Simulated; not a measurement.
We look at the energy to part HgF4 (P4/mmm) into free HgF4 molecules, per molecule. Reaction: HgF4 (P4/mmm) → HgF4 (gas).

HgF4 (P4/mmm), 5 atoms in the cell; this is a structure built by hand that this text hasn't matched to a measured one, k-point mesh 10×6×6 on the run's own vectors.
```
HgF4
1.0
    0.00000     0.00000     4.98154
    5.74862     0.00000     0.00000
    0.00000     5.74862     0.00000
Hg F
1 4
Cartesian
  0.00000   0.00000   0.00000
  1.35838   1.35838   0.00000
  4.39024   1.35838   0.00000
  1.35838   4.39024   0.00000
  4.39024   4.39024   0.00000
```

An isolated HgF4 molecule (singlet) in a box of 15 × 15 × 12 Å.
```xyz
5

Hg     0.0000     0.0000     0.0000
F      1.9223     0.0000     0.0000
F     -1.9223     0.0000     0.0000
F      0.0000     1.9223     0.0000
F      0.0000    -1.9223     0.0000
```

Plane-wave PAW calculations with the program, its default PAW set, cutoff 420 eV, 500 eV for r2SCAN. The structures are at rest with PBE+D3(BJ); other levels are single points on them. HSE06 runs on coarser k-point meshes, mended by the PBE difference between the two meshes. Neutral cells; Fermi-Dirac smearing of at most 0.05 eV in the solids, energies taken to zero width. The lattices are those relaxed with PBE+D3(BJ), so at other levels the solids can be strained, which adds to the spread. A dispersion term (D3(BJ), or D4 for r2SCAN) was computed beside these levels and is taken off wherever the name lacks it. Static lattices, no vibrational contributions. The structures are the rest points that the relaxations reached, not proven lowest. Spin-orbit coupling is left out.

Q: What value does r2SCAN give?

A: -0.05 eV, for HgF4 (P4/mmm) → HgF4 (gas).

Q: List the value at the remaining levels and say how far they part.

A: 
| Method | value (eV) | less r2SCAN |
|---|---|---|
| PBE | -0.07 | -0.02 |
| r2SCAN+D4 | 0.03 | 0.08 |
| HSE06 | -0.10 | -0.05 |

The levels shown span 0.13 eV, from HSE06 (-0.10) to r2SCAN+D4 (0.03).
